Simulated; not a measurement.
## Co3Mo (space group P6_3/mmc, No. 194; weakly magnetic (sensitive to the mesh))

```cif
data_Co6Mo2
_chemical_formula_sum 'Co6 Mo2'
_space_group_name_H-M_alt 'P63/mmc'
_space_group_IT_number 194
_space_group_name_Hall '-P 6c 2c'
_cell_length_a 5.03888
_cell_length_b 5.03888
_cell_length_c 4.02988
_cell_angle_alpha 90.000
_cell_angle_beta 90.000
_cell_angle_gamma 120.000
loop_
_atom_site_label
_atom_site_type_symbol
_atom_site_symmetry_multiplicity
_atom_site_Wyckoff_symbol
_atom_site_fract_x
_atom_site_fract_y
_atom_site_fract_z
_atom_site_occupancy
Co1 Co 6 h 0.32358 0.16179 0.25000 1
Mo1 Mo 2 c 0.33333 0.66667 0.25000 1
```

Level of theory: PBEsol (PAW, spin-orbit coupling left out). Settings: 11×11×12 k-points, 0.05 eV Fermi–Dirac smearing.

The volume per atom comes out as 11.08 Å³ and the density comes out as 10.22 g/cm³. The band gap is zero. The magnetic state is weakly magnetic (sensitive to the mesh). The total energy is -5044.216 eV/atom (σ→0; compares only within this code and set-up).

The magnetic state is the one reached from the starting moments; the real material's order can differ, and small cells can't hold many antiferromagnetic ones. Whether these cells are dynamically stable was not tested. Starting moments died away, wholly or in part, for the base; another magnetic solution may exist.
